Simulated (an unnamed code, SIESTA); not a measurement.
## One structure in several programs: Mg₃Sb₂ (P-3m1, 5 atoms in the cell)

Self-consistent single point.

```
Mg3Sb2
1.0
    4.50256     0.00000     0.00000
   -2.25128     3.89933     0.00000
    0.00000     0.00000     7.13391
Mg Sb
3 2
Direct
  0.00000   0.00000   0.00000
  0.33333   0.66667   0.36662
  0.66667   0.33333   0.63338
  0.33333   0.66667   0.77187
  0.66667   0.33333   0.22813
```

Shared settings, as the unnamed code writes them: kpoints.mp_grid.grid = 7 7 4; magnetization.spin_orbit = true; scf.occupations.method = fermi_dirac; scf.occupations.width = 0.05 eV. Potentials and cutoffs stand in the table.

```tsv
code	model	pressure (GPa)	largest force (eV/Å)	cutoff
unnamed code	PBE with spin-orbit coupling, default PAW files	3.11	0.253	420 eV
SIESTA	GGA PBE with spin-orbit coupling, numerical atomic orbitals DZP, PseudoDojo PBE fully relativistic norm-conserving potentials (rewritten from UPF to PSML)	–	0.599	grid 400 Ry
```

Size of the force on each atom (eV/Å): Sizes of forces hide their directions.

```json
[
 {"code": "unnamed code", "Mg1": "0.000", "Mg2": "0.032", "Mg3": "0.032", "Sb4": "0.253", "Sb5": "0.253"},
 {"code": "SIESTA", "Mg1": "0.000", "Mg2": "0.059", "Mg3": "0.059", "Sb4": "0.599", "Sb5": "0.599"}
]
```

A dash marks a value that a program does not give, or that is left out as unsure.

No clean gap comes from SIESTA: levels at the Fermi energy touch, overlap or are partly filled at this smearing.

The spread over the programs that give each value: largest force within 0.346 eV/Å.

SIESTA uses small atom-centred bases, whose incompleteness enters pressures, forces and empty levels differently from a plane-wave cutoff.

The starting cell comes from a database of computed structures (which also holds hypothetical and non-ambient phases and stackings), without a prior relaxation at this level. Its lattice was rescaled by a random factor within 2.5 % of one.

Left out of this page: Elk (with a known weakness of the program).

Keys are those of the unnamed code.
